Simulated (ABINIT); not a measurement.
## ABINIT on BaCdSbF (P4/nmm, 8 atoms in the cell)

No slip was planted in this input, yet its SCF did not converge at the first settings. Method: DFT, PBEsol, plane waves, PAW (JTH v2.0 PBE PAW, files made for PBE).

Input:

```
# BaCdSbF, JTH v2.0 PBE PAW
pp_dirpath "./"
pseudos "Ba.GGA_PBE-JTH.xml, Cd.GGA_PBE-JTH.xml, Sb.GGA_PBE-JTH.xml, F.GGA_PBE-JTH.xml"
acell 3*1.0
rprim
         8.7544019367    0.0000000000    0.0000000000
         0.0000000000    8.7544019367    0.0000000000
         0.0000000000    0.0000000000   18.5313346795
natom 8
ntypat 4
znucl 56 48 51 9
typat 1 1 2 2 3 3 4 4
xcart
         0.0000000000    2.3163150000    6.2808755164
         2.3163150000    0.0000000000    3.5254844836
         2.3163150000    2.3163150000    0.0000000000
         0.0000000000    0.0000000000    0.0000000000
         0.0000000000    2.3163150000    1.8103521196
         2.3163150000    0.0000000000    7.9960078804
         2.3163150000    2.3163150000    4.9031800000
         0.0000000000    0.0000000000    4.9031800000
      Angstrom
ecut 48 Ry
pawecutdg 96 Ry
pawxcdev 0
ixc -116133
occopt 3
tsmear 0.00036749
nband 55
kptopt 1
ngkpt 3 3 2
nshiftk 1
shiftk 0 0 0
nstep 60
tolvrs 1.0e-11
prtwf 0
prtden 0
enunit 2
```

Log, with long lists cut:

```
--- !BeginCycle
solver: {iscf: 17, nstep: 60, nline: 4, wfoptalg: 10, }
tolerances: {tolvrs: 1.00E-11, }
...

     iter   Etot(hartree)      deltaE(h)  residm     nres2
 ETOT  1  -352.44558106633    -3.524E+02 1.396E+00 8.968E+01
 ETOT  2  -361.76616428298    -9.321E+00 1.341E-01 1.062E+03
 ETOT  3  -362.09670429854    -3.305E-01 9.602E-01 5.025E+03
 ETOT  4  -361.21794949539     8.788E-01 5.429E-02 5.414E+03
 ETOT  5  -361.07483360870     1.431E-01 1.029E-01 3.472E+01
   [... 51 lines left out ...]
 ETOT 57  -361.00208408245    -2.844E-09 9.931E-07 1.128E-07
 ETOT 58  -361.00208408495    -2.500E-09 1.146E-06 9.021E-08
 ETOT 59  -361.00208408633    -1.379E-09 9.420E-07 8.242E-08
 ETOT 60  -361.00208408962    -3.289E-09 1.086E-06 3.524E-08

 Cartesian components of stress tensor (hartree/bohr^3)
  sigma(1 1)=  6.32588051E-05  sigma(3 2)=  0.00000000E+00
  sigma(2 2)=  6.32588051E-05  sigma(3 1)=  0.00000000E+00
  sigma(3 3)=  6.10116847E-05  sigma(2 1)=  0.00000000E+00
 scprqt:  WARNING -
  nstep=   60 was not enough SCF cycles to converge;
  density residual=  3.524E-08 exceeds tolvrs=  1.000E-11

 ----iterations are completed or convergence reached----

 reduced coordinates (array xred) for    8 atoms
       0.000000001093      0.500000001093      0.640490002799
       0.500000001093      0.000000001093      0.359510001571
       0.500000001093      0.500000001093      0.000000002185
   [... lines left out ...]
 Fermi (or HOMO) energy (hartree) =   0.17475   Average Vxc (hartree)=  -0.34678
   [... lines left out ...]
 Eigenvalues (hartree) for nkpt=   6  k points:
 prteigrs : prtvol=0 or 1, do not print more k-points.

 Fermi (or HOMO) energy (eV) =   4.75529   Average Vxc (eV)=  -9.43628
 Eigenvalues (   eV  ) for nkpt=   6  k points:
 prteigrs : prtvol=0 or 1, do not print more k-points.

--- !EnergyTerms
kinetic             :  7.11663593034350E+01
hartree             :  1.02590954672629E+02
xc                  : -3.68824829732896E+01
Ewald energy        : -2.46730552408297E+02
psp_core            :  1.47245384707142E+01
local_psp           : -3.02146797856663E+02
internal            : -3.61002123033260E+02
'-kT*entropy'       : -3.50650074306710E-07
total_energy        : -3.61002123383910E+02
total_energy_eV     : -9.82336735367465E+03
...

-Cartesian components of stress tensor (GPa)         [Pressure= -1.8391E+00 GPa]
- sigma(1 1)=  1.86113799E+00  sigma(3 2)=  0.00000000E+00
- sigma(2 2)=  1.86113799E+00  sigma(3 1)=  0.00000000E+00
- sigma(3 3)=  1.79502543E+00  sigma(2 1)=  0.00000000E+00

 Calculation completed.
```

Problem. Which changes of the SCF settings fix it?

Solution. This is not unique; one that fits is Convergence came with: diemac: default → 50; dielng: default → 2 bohr.

```csv
change,ending,iterations,energy (eV/atom),net moment (μB/atom)
diemac: default → 50; dielng: default → 2 bohr,converged,59,-1227.9209,–
```

The starting cell comes from a database of computed structures (which also holds hypothetical and non-ambient phases and stackings), without a prior relaxation at this level.
